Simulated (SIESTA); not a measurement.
A working SIESTA input for Ca2Bi (I4/mmm, 6 atoms in the cell) (DFT, LDA PW92, numerical atomic orbitals DZP, PseudoDojo LDA standard norm-conserving potentials (rewritten from UPF to PSML)):

```
# files in the folder: Ca.psml Bi.psml (PseudoDojo LDA standard)
SystemName  Ca2Bi
SystemLabel ca2bi

NumberOfAtoms                6
NumberOfSpecies              2
%block ChemicalSpeciesLabel
  1 20 Ca
  2 83 Bi
%endblock ChemicalSpeciesLabel
LatticeConstant              8.697801 Ang
%block LatticeVectors
    -0.264631026    0.264631026    0.927329908
     0.264631026   -0.264631026    0.927329908
     0.264631026    0.264631026   -0.927329908
%endblock LatticeVectors
AtomicCoordinatesFormat      Fractional
%block AtomicCoordinatesAndAtomicSpecies
     0.500000000    0.000000000    0.500000000  1
     0.000000000    0.500000000    0.500000000  1
     0.334000000    0.334000000    0.000000000  1
     0.666000000    0.666000000    0.000000000  1
     0.140000000    0.140000000    0.000000000  2
     0.860000000    0.860000000    0.000000000  2
%endblock AtomicCoordinatesAndAtomicSpecies

XC.functional                LDA
XC.authors                   PW92
PAO.BasisSize                DZP
PAO.EnergyShift              0.01 Ry
MeshCutoff                   350 Ry
%block kgrid.MonkhorstPack
    6   0   0  0.0
    0   6   0  0.0
    0   0   6  0.0
%endblock kgrid.MonkhorstPack
OccupationFunction           MP
OccupationMPOrder            1
ElectronicTemperature        200.0 meV

MaxSCFIterations             150
SCF.Mixer.Method             Pulay
SCF.Mixer.Weight             0.2
SCF.Mixer.History            6
SCF.DM.Tolerance             1.0E-04
Diag.ParallelOverK           true
WriteForces                  true
```

The run converged in 9 iterations: free energy E − TS -8648.6738 eV; top of the valence band (on the code's own zero) -3.69 eV; gap on the k-point mesh 0.32 eV; pressure 12.71 GPa; largest force (vector length) 0.841 eV/Å. Each of these slips is then made, one at a time:

(1)
```diff
-SystemName  Ca2Bi
+SystemName  ca2bi
-NumberOfAtoms                6
+NumberOfAtoms                7
```

(2)
```diff
-PAO.BasisSize                DZP
+PAO.BasisSize                DZVP
```

(3)
```diff
-%block kgrid.MonkhorstPack
-    6   0   0  0.0
-    0   6   0  0.0
-    0   0   6  0.0
-%endblock kgrid.MonkhorstPack
```

Problem. What happens in each case?

Solution. 
(1) An atom count that does not match the list of atoms. The program stopped before any SCF iteration.

(2) A value that the program does not know. The program stopped before any SCF iteration.

(3) A single k-point for a small cell. The run converged in 10 iterations without an error; against the sound input the free energy goes up by 1.10 eV/atom, the pressure goes from 12.71 to 21.37 GPa and the largest force goes from 0.841 to 1.282 eV/Å.

The starting cell comes from a database of published, mostly measured structures (it also holds non-ambient and calculated ones), without a prior relaxation at this level. Its lattice was rescaled by a random factor within 2.5 % of one. Spin-orbit coupling is off. Values carry the incompleteness of an atom-centred basis. The basis of the alkali or alkaline-earth atoms may lack their empty d shell, which can raise the gap. In the base run, with a pressure of about 13 GPa the cell is away from its equilibrium volume at this level.

Left out of this page: 3 runs of the series outside the window shown, repeating another row's setting, or not comparable; 1 run of the series stopped by limits of time or memory.
